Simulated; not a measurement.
Starting structure for N on the 1x1 (100) surface of fcc Cu, one in a 2x2 cell, started at the site 'hollow Cu-Cu-Cu-Cu over Cu at depth 1.8 Å'.

```
CELL_PARAMETERS angstrom
      5.13360     0.00000     0.00000
      0.00000     5.13360     0.00000
      0.00000     0.00000    24.50000
ATOMIC_POSITIONS crystal
  Cu 0.25000 0.25000 0.39086
  Cu 0.25000 0.75000 0.39086
  Cu 0.75000 0.25000 0.39086
  Cu 0.75000 0.75000 0.39086
  Cu 0.00000 0.00000 0.46272
  Cu 0.00000 0.50000 0.46272
  Cu 0.50000 0.00000 0.46272
  Cu 0.50000 0.50000 0.46272
  Cu 0.25000 0.25000 0.53728
  Cu 0.25000 0.75000 0.53728
  Cu 0.75000 0.25000 0.53728
  Cu 0.75000 0.75000 0.53728
  Cu 0.00000 0.00000 0.60914
  Cu 0.00000 0.50000 0.60914
  Cu 0.50000 0.00000 0.60914
  Cu 0.50000 0.50000 0.60914
  N  0.25000 0.25000 0.65077
```

Calculation: PBE (plane waves to 420 eV, PAW).

Model: 17-atom slab, 5.3 Å thick at the start under the adsorbate (thin: gaps and levels are the slab's own), 6x6x1 mesh, Fermi-Dirac 0.1 eV, dipole correction, 8 atoms held, the rest relaxed; start symmetry kept, larger cells not searched; spin-polarised, no spin-orbit, no U, no dispersion correction. Held atoms (counted from 1): 1, 2, 3, 4, 5, 6, 7, 8.

Q: Which atoms move most when this structure relaxes, how far, and what energy is gained?

A: the energy falls by 0.63 eV. The run ends with a moment of 0.0 μB a cell. At the end it is bonded to 5 Cu. In PBE it is, or lies within 0.03 eV of, the lowest of the starts that converged. Moves over a fifth of the largest (Å, atoms counted from 1):

| atom | Δx | Δy | Δz |
|---|---|---|---|
| N17 | 0.00 | 0.00 | -0.49 |

Path of the relaxation:

```csv
step,E − E_final (eV),largest force component (eV/Å)
1,0.628,2.505
2,0.316,1.745
3,0.040,0.323
4,0.014,0.191
5,0.002,0.067
6,0.000,0.006
```
